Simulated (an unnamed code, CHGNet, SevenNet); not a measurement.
# SrO2 (I4/mmm, No. 139; structure not from a measured cell): properties by level of theory

| level (code) | lattice parameter a (Å) | c axis length (Å) |
|---|---|---|
| CHGNet 0.3.0 | 3.576 | 6.670 |
| SevenNet-l3i5 | 3.579 | 6.754 |
| PBE (unnamed code) | 3.564 | 6.814 |
| PBEsol (unnamed code) | 3.514 | 6.614 |
| PBE-D4 (unnamed code) | 3.544 | 6.725 |
| HSE06 (unnamed code) | 3.538 | 6.698 |

Caveats: the relaxation could not lower the start's symmetry, so the cell can be a saddle point above a distorted one (CHGNet 0.3.0, SevenNet-l3i5, PBE, PBEsol, PBE-D4, HSE06). The unnamed code's density-functional and Hartree–Fock values are scalar-relativistic unless marked +SOC, with PAW data made under PBE.

Computed values are for the static lattice.

The unnamed code is an electronic-structure program.
